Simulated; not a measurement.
Cell of (MgSe)6/(CdS)6 rock salt (001) superlattice on MgSe (CdS held in this type, which need not be the stable form), with its geometry taken from a PBE run:

```
CELL_PARAMETERS angstrom
      3.89453     0.00000     0.00000
      0.00000     3.89453     0.00000
      0.00000     0.00000    32.99674
ATOMIC_POSITIONS crystal
  Mg 0.00000 0.00000 0.99770
  Se 0.50000 0.50000 0.00028
  Mg 0.50000 0.50000 0.08394
  Se 0.00000 0.00000 0.08272
  Mg 0.00000 0.00000 0.16613
  Se 0.50000 0.50000 0.16685
  Mg 0.50000 0.50000 0.25054
  Se 0.00000 0.00000 0.24982
  Mg 0.00000 0.00000 0.33273
  Se 0.50000 0.50000 0.33395
  Mg 0.50000 0.50000 0.41897
  Se 0.00000 0.00000 0.41638
  Cd 0.00000 0.00000 0.50150
  S  0.50000 0.50000 0.49984
  Cd 0.50000 0.50000 0.58329
  S  0.00000 0.00000 0.58387
  Cd 0.00000 0.00000 0.66699
  S  0.50000 0.50000 0.66666
  Cd 0.50000 0.50000 0.74967
  S  0.00000 0.00000 0.75001
  Cd 0.00000 0.00000 0.83338
  S  0.50000 0.50000 0.83280
  Cd 0.50000 0.50000 0.91517
  S  0.00000 0.00000 0.91683
```

Level of theory: PBE with spin-orbit coupling (plane waves to 420 eV, PAW).  Its k-point mesh 8×8×1, Fermi–Dirac width 0.01 eV.

Task: Give the plane-averaged electrostatic potential energy of an electron along the normal (the smooth PAW potential), about its mean over the cell.

Result: 
```
z (Å)   V (eV)
------  ------
0.000    -6.56
0.440    -2.15
0.733     1.55
1.173     5.55
1.467     5.78
1.906     2.66
2.200    -1.23
2.640    -6.23
2.933    -5.98
3.373    -0.39
3.666     3.59
4.106     5.70
4.400     4.97
4.840     0.06
5.133    -4.09
5.573    -6.46
5.866    -3.72
6.306     2.25
6.599     5.08
7.039     5.54
7.333     3.58
7.773    -2.24
8.066    -5.75
8.506    -5.36
8.799    -1.54
9.239     4.20
9.532     5.62
9.972     4.57
10.266    1.24
10.706   -4.95
11.146   -6.00
11.439   -2.71
11.879    3.11
12.172    5.46
12.612    5.40
12.905    2.93
13.345   -2.63
13.639   -5.94
14.079   -5.18
14.372   -1.09
14.812    4.54
15.105    5.72
15.545    4.29
15.838    0.12
16.278   -5.75
16.572   -6.58
17.012   -2.96
17.305    1.79
17.745    5.58
18.038    5.56
18.478    1.63
18.771   -3.19
19.211   -6.67
19.505   -5.81
19.945    0.17
20.238    4.28
20.678    5.86
20.971    4.71
21.411   -1.47
21.705   -5.39
22.144   -6.39
22.584   -1.63
22.878    3.04
23.318    5.79
23.611    5.28
24.051    0.25
24.344   -4.35
24.784   -6.64
25.078   -5.05
25.517    1.64
25.811    4.97
26.251    5.71
26.544    3.91
26.984   -2.91
27.277   -6.05
27.717   -5.96
28.011   -2.63
28.451    3.98
28.744    5.65
29.184    4.67
29.477    1.23
29.917   -5.24
30.210   -6.61
30.650   -3.97
30.944    0.75
31.384    5.44
31.677    5.66
32.117    2.74
32.410   -1.66
32.850   -6.54
```
